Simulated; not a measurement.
Effective masses and thermopower of BN under load (space group R3m)

Input:

```yaml
crystal:
  lattice:
    - [0.03902, 1.83811, 1.83811]
    - [1.83811, 0.03902, 1.83811]
    - [1.83811, 1.83811, 0.03902]
  atoms:
    - { symbol: B, position: [0.99998, 0.99998, 0.99998] }
    - { symbol: N, position: [0.25002, 0.25002, 0.25002] }
```

The numbers are results of PBE, rigid bands (plane waves, PAW, scalar-relativistic), not measurements. Condition of this run: uniaxial stress along [111] of -27 GPa (compression positive) (the target of the relaxation). Cell: cell and atoms relaxed with PBEsol, then loaded as said.

```yaml
band_gap: 4.38 eV
electron conductivity mass (300 K, dilute): 0.39 mₑ
hole conductivity mass (300 K, dilute): 0.69 mₑ
effective density of states N_c (300 K): 2.2e19 cm⁻³
effective density of states N_v (300 K): 5.1e19 cm⁻³
density_of_states_mass_electrons: 0.92 mₑ
density_of_states_mass_holes: 1.60 mₑ
Seebeck coefficient, n-type 1e19 cm⁻³, 300 K: -287 μV/K
best n-type power factor at 300 K for τ = 10 fs (best axis; densities from 1e16 to 1e21 cm⁻³ tried, whether or not they can be reached): 9.3 μW/(cm·K²) at 1e20 cm⁻³
Seebeck coefficient, p-type 1e19 cm⁻³, 300 K: 360 μV/K
```

Rigid bands; masses and Seebeck coefficients take one relaxation time τ for all states and one kind of carrier; polarons and phonon drag are left out. Spin-orbit coupling is left out. Geometry: cell and atoms relaxed with PBEsol.
